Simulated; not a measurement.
# WC: element substitutions

The parent structure is WC (space group P-6m2, No. 187; a = 2.912 Å, c = 2.836 Å).

Each row replaces one element on all its sites; cell and atoms are relaxed from the parent's c/a ratio to a local minimum, which need not be the lowest (with Ru, the cell flattens along c), and every cell stays in the space group P-6m2.

Calculations: DFT with r2SCAN, PAW potentials and a 500 eV plane-wave cutoff, without spin-orbit coupling.

```
change  c/a ratio      density
------  ---------  -----------
base        0.974  15.61 g/cm³
C → Pb      1.393  16.38 g/cm³
C → Ru        ___          ___
C → B         ___  14.16 g/cm³
```

### Question
Some entries are withheld; estimate them.

### Answer

- C → Ru, c/a ratio: 0.750
- C → Ru, density: 13.65 g/cm³
- C → B, c/a ratio: 1.014

Whether these cells are dynamically stable was not tested. As relaxed here, PbW and WB are hypothetical phases, not in the database extracts checked. For RuW in this form, whether it has been made was not checked. The final runs are not spin-polarised. An odd electron count without spin: WB. PbW and RuW kept the space group but changed shape markedly on relaxing, so their coordination differs from the parent's. Other minima may be denser or lower in energy and were not tried, whether of other symmetry or of this one: ordered hcp stacking has the same space group at a much larger c/a ratio. PbW has a high density of states at the Fermi level and may be magnetic at this level.
